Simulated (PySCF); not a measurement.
PySCF 2.14.0, BP86/def2-svp, df: Al(H)2(SiMe3) (C[Si](C)(C)[AlH2]), 16 atoms. The geometry is a generated start, not checked to be a minimum at this level.

* **task**: energy
* **method**: bp86
* **basis**: def2-svp
* **two-electron scheme**: density fitting
* **mol.max_memory**: 3000 MB
* **mf.max_cycle**: 100
* **mf.conv_tol**: 1e-09 (default)
* **mf.grids.level**: 3 (default)
* **basis functions**: 133
* **grid points**: 188608

```xyz
16

Al    -2.1723     1.2580    -0.1540
H     -3.2688     1.3276     0.9658
H     -2.6433     2.0633    -1.4157
Si    -0.0412     0.0433     0.0132
C     -0.2504    -1.6564     0.9025
C      1.3435     0.9892     0.9707
C      0.6666    -0.3405    -1.7395
H      0.6834    -2.2064     0.9724
H     -0.6286    -1.5177     1.9123
H     -0.9640    -2.2822     0.3725
H      1.0266     1.2092     1.9868
H      1.5695     1.9359     0.4873
H      2.2671     0.4205     1.0300
H      0.8098     0.5762    -2.3046
H     -0.0202    -0.9661    -2.3035
H      1.6223    -0.8541    -1.6965
```

With the defaults (mf.DIIS = CDIIS, mf.diis = true, mf.init_guess = minao, mf.damp = 0, mf.diis_start_cycle = 1, newton = off, mf.diis_space = 8) it converges in 13 Fock builds. One run each on 2 threads, 1 BLAS thread, with these changes:
- mf.DIIS = EDIIS
- mf.diis = false, mf.damp = 0.7, mf.diis_start_cycle = 999
- mf.init_guess = 1e
- mf.diis_space = 12
- mf.init_guess = mod_huckel
- newton = Hessian by the SCF's own integrals
- mf.diis = false
- mf.diis_space = 3
- mf.DIIS = ADIIS

Task: Name the settings that don't reach the solution of the defaults.

Result: No convergence: mf.DIIS = EDIIS; mf.diis = false (the run ends without SCF convergence in 100 cycles). The rest reach the solution of the defaults.

```
setting                                                    Fock builds             end
---------------------------------------------------------  -----------  --------------
the defaults                                                        13   same solution
mf.diis_space = 12                                                  13   same solution
mf.init_guess = mod_huckel                                          16   same solution
mf.init_guess = 1e                                                  18   same solution
mf.DIIS = ADIIS                                                     18   same solution
mf.diis_space = 3                                                   20   same solution
mf.diis = false, mf.damp = 0.7, mf.diis_start_cycle = 999           24   same solution
newton = Hessian by the SCF's own integrals                         30   same solution
mf.DIIS = EDIIS                                                    101  no convergence
mf.diis = false                                                    101  no convergence
```

Under newton the count holds the products with the orbital Hessian.
